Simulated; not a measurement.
Take TiB2 (space group P6/mmm, No. 191) as the base.

```xyz
3
Lattice="3.0174 0.0000 0.0000 -1.5087 2.6131 0.0000 0.0000 0.0000 3.1851" Properties=species:S:1:pos:R:3 pbc="T T T"
Ti     0.0000     0.0000     0.0000
B      0.0000     1.7421     1.5925
B      1.5087     0.8710     1.5925
```

Cartesian axes are those of the cell as printed.

Method: plane-wave PAW DFT at the PBEsol level (unnamed code 420 eV), no SOC.

One change was made to it. Results:

The pressure goes from zero to 4.6 GPa; the energy increases by 21 meV/atom; the band gap remains zero; the largest internal atomic displacement comes out as 0.005 Å.

Q: Which change produced these results?
(A) uniaxial strain ε_yy = +0.44 %
(B) uniaxial strain ε_xx = +3.68 %
(C) isotropic strain −4.19 %
(D) strain tensor (xx, yy, zz, yz, xz, xy) = (+2.08, −2.21, −1.47, +0.24, −1.03, −0.05) %

A: D, strain tensor (xx, yy, zz, yz, xz, xy) = (+2.08, −2.21, −1.47, +0.24, −1.03, −0.05) %. For comparison, the energy relative to the base in the other runs: uniaxial strain ε_xx = +3.68 % gives +22 meV/atom; uniaxial strain ε_yy = +0.44 % gives +0.3 meV/atom; isotropic strain −4.19 % gives +125 meV/atom.

The k-mesh is 13 × 13 × 10 (Γ-centred), with 0.05 eV Fermi–Dirac smearing. No symmetry-breaking start was tried, so stability is untested. No spin polarisation for TiB2.
